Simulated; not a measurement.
# Cl on the 1x1 (110) surface of CoAl (cut with top plane Al + Co), one in a 1x1 cell, started at the site 'top Co'

Level of theory: PBE (plane waves to 420 eV, PAW).

Slab: 9 atoms, 6.2 Å thick at the start under the adsorbate (thin: gaps and levels are the slab's own); k 10x8x1, smearing 0.1 eV, dipole-corrected; 4 atoms held, the rest relaxed; held to the start's symmetry, so lower structures may exist; no spin (magnetic order not tried), no spin-orbit, no U, no dispersion correction. At the end it is bonded to Co. In PBE this state lies 0.28 eV over the lowest of the starts that converged ('hollow Al-Al-Co').

```
Property                                                                                                                   Value
--------------------------------------------------------------------------------------  ----------------------------------------
adsorption energy against ½ Cl2(g)                                                                                      -1.36 eV
work function of the top face                                                                                            5.91 eV
change of the work function                                                                                              1.07 eV
change of the step from the bottom to the top vacuum level, against the clean slab                                       1.06 eV
energy released by relaxation                                                                                           0.091 eV
height of the binding atom over the mean of the host atoms within 0.3 Å of the top one                                   2.159 Å
nearest host atoms of the binding atom                                                  Co at 2.18 Å, Al at 3.27 Å, Al at 4.42 Å
largest move of a host atom                                                                                               0.07 Å
cost                                                                                     about 100 core-seconds (a rough figure)
```

A negative adsorption energy means that the adsorbate is more stable on the surface than in its reference.
